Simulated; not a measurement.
For chalcopyrite LiInTe2, LDA (plane waves, PAW) gives:

* **lattice parameter a**: 6.313 Å
* **lattice parameter c**: 12.470 Å
* **bulk modulus B0**: 28.6 GPa
* **cohesive energy**: 3.45 eV/atom

**Question.** What does r²SCAN+rVV10 (PAW) give for the same quantities?

**Answer.** 
- lattice constant a: 6.440 Å (grows by 2.0 %)
- lattice parameter c: 12.603 Å (increases by 1.1 %)
- bulk modulus: 27.7 GPa (shrinks by 3.1 %)
- cohesive energy: 3.07 eV/atom (falls by 0.38 eV/atom)

Changes are worked out from the printed values.

Unless a cell is named, each level is at its own relaxed cell (LDA 31.06, r²SCAN+rVV10 32.67 Å³/atom).

Levels without +SOC leave out spin–orbit coupling, which shifts energies and cells of such heavy elements.

The program's density-functional and Hartree–Fock values are scalar-relativistic unless marked +SOC, with PAW data made under PBE.
